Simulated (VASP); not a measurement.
**SiC: band gap against strain**

SiC (zinc blende, F-43m, 10.159 Å³/atom and stress up to 0.16 GPa in the relaxed cell, cube axes along x, y and z) under an engineering shear γ in the xy plane. LDA in VASP (plane waves, PAW), 600 eV, 12×12×12 Γ-centred mesh, Gaussian smearing 0.05 eV; ions are relaxed, or left where forces stay under 0.02 eV/Å, within the symmetry of each cell. Gaps are the smallest on the run's k-mesh, which can miss an edge that lies off it, without spin-orbit coupling; in all rows the valence edge lies at Γ and the conduction edge at about 1.5 Å⁻¹ from Γ.

Here s stands for strain and Eg for gap.

| strain (%) | gap (eV) |
|---|---|
| 0.00 | 1.29 |
| 0.50 | 1.26 |
| 1.00 | 1.23 |
| 1.50 | 1.20 |
| 3.00 | ? |

Fit Eg of the 4 rows that show it with a straight line. Means: s 0.75000, Eg 1.245. About the means, the sum of products is -0.075000 and the sum of squares of s is 1.2500; the slope is their ratio. Least squares gives Eg = 1.290 - 0.0600·s. Residuals (row less fit): 0.000, 0.000, 0.000, 0.000; standard error 0.000 (degrees of freedom: 2). Over these rows the gap moves by about -6 eV per unit strain; the gaps are rounded to 0.01 eV, which limits the slope more than the residuals show.

Question: Predict the withheld Eg at s = 3.00 from the fit, and compare with the calculation.

Answer: Eg = 1.290 - 0.0600 × 3.0 = 1.110 eV. The calculation gives 1.08 eV, 0.030 eV below the prediction (14.3 % of the range of Eg over all rows, this one included). The row lies outside the fitted rows, so this is an extrapolation. The scatter of the fitted rows lies at the last printed digit.

Rows are the converged runs of the series near zero and its far end, less any whose ions stayed unrelaxed beside relaxed ones; series whose fitted rows scatter by over a few per cent of the range, as at a crossing or softening among them, aren't shown in this form. Most that stay on the fit to the last digits aren't either.
